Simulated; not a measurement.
Consider FeCo in the CsCl type structure (space group Pm-3m, No. 221; a = 2.837 Å; ferromagnetic; relaxed with 0.1 eV smearing).

Calculations: r2SCAN, spin-orbit coupling left out.

For the base:

| Item | Result |
|---|---|
| Largest site moment | 3.08 μB |
| Magnetic state | ferromagnetic |
| Pressure | 0.0 GPa |
| Band gap | zero |

Perturbation: every lattice vector is shortened by 2.22 %, atoms relaxed at fixed cell.

Task: How does this affect the largest site moment?

Result: The largest site moment falls by 0.085 μB (3.08 μB → 3.00 μB).

Task: How does this affect the magnetic state?

Result: The magnetic state is still ferromagnetic.

Task: What does the calculation give for the energy relative to the base after the change?

Result: The energy increases by 34 meV/atom.

Task: How does this affect the pressure?

Result: The pressure goes from zero to 15.7 GPa.

Task: What happens to the band gap?

Result: The band gap remains zero.

Other magnetic orders, which the real material may have, were not ruled out. The cells carry an imposed strain or load. Stability against distortions was not tested.
